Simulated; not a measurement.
Start of a relaxation of (SrSnO3)4/(KNbO3)4 cubic perovskite (001) superlattice on SrSnO3 (SrSnO3 and KNbO3 held in this type, which need not be the stable form; untilted, as the cell's symmetry holds it, where a distortion can lie lower):

```xyz
40
Lattice="4.1070 0.0000 0.0000 0.0000 4.1070 0.0000 0.0000 0.0000 32.5159" Properties=species:S:1:pos:R:3 pbc="T T T"
Sr     0.0000     0.0000     0.0000
O      2.0535     2.0535     0.0000
Sn     2.0535     2.0535     2.0535
O      2.0535     0.0000     2.0535
O      0.0000     2.0535     2.0535
Sr     0.0000     0.0000     4.1070
O      2.0535     2.0535     4.1070
Sn     2.0535     2.0535     6.1604
O      2.0535     0.0000     6.1604
O      0.0000     2.0535     6.1604
Sr     0.0000     0.0000     8.2139
O      2.0535     2.0535     8.2139
Sn     2.0535     2.0535    10.2674
O      2.0535     0.0000    10.2674
O      0.0000     2.0535    10.2674
Sr     0.0000     0.0000    12.3209
O      2.0535     2.0535    12.3209
Sn     2.0535     2.0535    14.3743
O      2.0535     0.0000    14.3743
O      0.0000     2.0535    14.3743
K      0.0000     0.0000    16.4066
O      2.0535     2.0535    16.4066
Nb     2.0535     2.0535    18.4176
O      2.0535     0.0000    18.4176
O      0.0000     2.0535    18.4176
K      0.0000     0.0000    20.4286
O      2.0535     2.0535    20.4286
Nb     2.0535     2.0535    22.4396
O      2.0535     0.0000    22.4396
O      0.0000     2.0535    22.4396
K      0.0000     0.0000    24.4506
O      2.0535     2.0535    24.4506
Nb     2.0535     2.0535    26.4616
O      2.0535     0.0000    26.4616
O      0.0000     2.0535    26.4616
K      0.0000     0.0000    28.4726
O      2.0535     2.0535    28.4726
Nb     2.0535     2.0535    30.4836
O      2.0535     0.0000    30.4836
O      0.0000     2.0535    30.4836
```

Level of theory: PBE (plane waves to 420 eV, PAW). Scalar-relativistic, without spin–orbit coupling; the runs are not spin-polarised. Its k-point mesh 9×9×1, Fermi–Dirac width 0.05 eV.

Held fixed: cell quantities a, b, angles; free forces relaxed under 0.02 eV/Å.

Task: What does it relax into, and how much energy is released?

Result: The energy falls by 1.233 eV, and the end has space group P4mm, which the start had and the run cannot lower.

```xyz
40
Lattice="4.1070 0.0000 0.0000 0.0000 4.1070 0.0000 0.0000 0.0000 32.6300" Properties=species:S:1:pos:R:3 pbc="T T T"
Sr     0.0000     0.0000     0.0774
O      2.0535     2.0535    -0.0466
Sn     2.0535     2.0535     2.0498
O      2.0535     0.0000     1.9368
O      0.0000     2.0535     1.9368
Sr     0.0000     0.0000     4.2215
O      2.0535     2.0535     4.0796
Sn     2.0535     2.0535     6.1692
O      2.0535     0.0000     6.0678
O      0.0000     2.0535     6.0678
Sr     0.0000     0.0000     8.3464
O      2.0535     2.0535     8.2009
Sn     2.0535     2.0535    10.2906
O      2.0535     0.0000    10.1892
O      0.0000     2.0535    10.1892
Sr     0.0000     0.0000    12.4684
O      2.0535     2.0535    12.3237
Sn     2.0535     2.0535    14.4066
O      2.0535     0.0000    14.2819
O      0.0000     2.0535    14.2819
K      0.0000     0.0000    16.4072
O      2.0535     2.0535    16.5567
Nb     2.0535     2.0535    18.4357
O      2.0535     0.0000    18.5453
O      0.0000     2.0535    18.5453
K      0.0000     0.0000    20.5037
O      2.0535     2.0535    20.5919
Nb     2.0535     2.0535    22.4748
O      2.0535     0.0000    22.5838
O      0.0000     2.0535    22.5838
K      0.0000     0.0000    24.5466
O      2.0535     2.0535    24.6358
Nb     2.0535     2.0535    26.5208
O      2.0535     0.0000    26.6271
O      0.0000     2.0535    26.6271
K      0.0000     0.0000    28.5591
O      2.0535     2.0535    28.6778
Nb     2.0535     2.0535    30.5848
O      2.0535     0.0000    30.7032
O      0.0000     2.0535    30.7032
```
